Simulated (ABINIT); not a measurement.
Variants of one calculation on RbSr3 (Pm-3m, 4 atoms in the cell)

```
RbSr3
1.0
    6.09182     0.00000     0.00000
    0.00000     6.09182     0.00000
    0.00000     0.00000     6.09182
Rb Sr
1 3
Direct
  0.00000   0.00000   0.00000
  0.00000   0.50000   0.50000
  0.50000   0.00000   0.50000
  0.50000   0.50000   0.00000
```

Base run A: LDA (PW92), PAW (JTH v2.0 LDA PAW) run with ABINIT, self-consistent single point.

Its settings: pseudos = [Rb.LDA_PW-JTH.xml, Sr.LDA_PW-JTH.xml]; ecut = 20 Ha; pawecutdg = 40 Ha; pawxcdev = 0; occopt = 7; tsmear = 0.1 eV; ngkpt = 3 3 3; nshiftk = 1; shiftk = 0 0 0; potentials = JTH v2.0 LDA PAW; nband = 27; kptopt = 1; nstep = 100; tolvrs = 1e-10.

The starting cell comes from a database of computed structures (which also holds hypothetical and non-ambient phases and stackings), without a prior relaxation at this level. Its lattice was rescaled by a random factor within 2.5 % of one. Without a gap this mesh is coarse (it stands for a supercell whose shortest vector is 18 Å).

ΔF is the free energy per atom less that of run A. 

Runs:
- B: shiftk: 0 0 0 → 0.5 0.5 0.5
- C: nband: 27 → 36
- D: lattice scaled by 0.985; ecut: 20 Ha → 12 Ha; pawecutdg: 40 Ha → 24 Ha
- E: tolvrs: 1e-10 → default; toldfe: default → 3.7e-14 Ha
- F: pawntheta: default → 8; pawnphi: default → 9
- G: nline: default → 1
- H: istwfk: default → *1
- I: npulayit: default → 10

```tsv
run	ΔF (meV/atom)	pressure (GPa)
A	0.00	-0.53
B	35.4	-0.49
C	0.00	-0.53
D	23.3	-0.49
E	0.00	-0.53
F	0.00	-0.53
G	0.00	-0.53
H	0.00	-0.53
I	0.00	-0.53
```

Run B against A: The free energy goes up by 35.4 meV/atom and the pressure hardly changes (-0.53 to -0.49 GPa).

Run G against A: The free energy stays essentially unchanged (within 1 meV/atom) and the pressure stays at -0.53 GPa.

Run D against A: The free energy goes up by 23.3 meV/atom and the pressure moves little (-0.53 to -0.49 GPa). Two things change at once here: compression alone would raise the pressure, and the spurious (Pulay) stress of the lower cutoff offsets most of that, so the small net change is a cancellation and not the crystal's response to compression.
